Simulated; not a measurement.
GaP, response to strain

Base system: GaP in the zinc blende structure (space group F-43m, No. 216).

```
CELL_PARAMETERS angstrom
      0.00000     2.75299     2.75299
      2.75299     0.00000     2.75299
      2.75299     2.75299     0.00000
ATOMIC_POSITIONS crystal
  Ga 0.00000 0.00000 0.00000
  P  0.25000 0.25000 0.25000
```

Cartesian axes are those of the cell as printed.

Strains are applied to the cell and any free atomic positions relax; under biaxial strain the out-of-plane vector relaxes too.

The values are results of DFT with PBE, PAW potentials and a 420 eV plane-wave cutoff, no spin-orbit coupling, not measurements.

Candidates:
(a) biaxial strain +0.42 %, plane normal [111], relaxed out of plane
(b) biaxial strain −2.50 %, plane normal [111], relaxed out of plane
(c) biaxial strain −1.25 %, plane normal [111], relaxed out of plane
(d) biaxial strain +1.25 %, plane normal [111], relaxed out of plane
(e) biaxial strain −2.08 %, plane normal [111], relaxed out of plane

Notes on the quantities. in-plane stress: mean in-plane stress (compression positive).

Order them by in-plane stress, lowest first.

(d) biaxial strain +1.25 %, plane normal [111], relaxed out of plane (-2.2 GPa), (a) biaxial strain +0.42 %, plane normal [111], relaxed out of plane (-0.7 GPa), (c) biaxial strain −1.25 %, plane normal [111], relaxed out of plane (+2.4 GPa), (e) biaxial strain −2.08 %, plane normal [111], relaxed out of plane (+4.1 GPa), (b) biaxial strain −2.50 %, plane normal [111], relaxed out of plane (+5.0 GPa)

Stability against distortions was not tested.
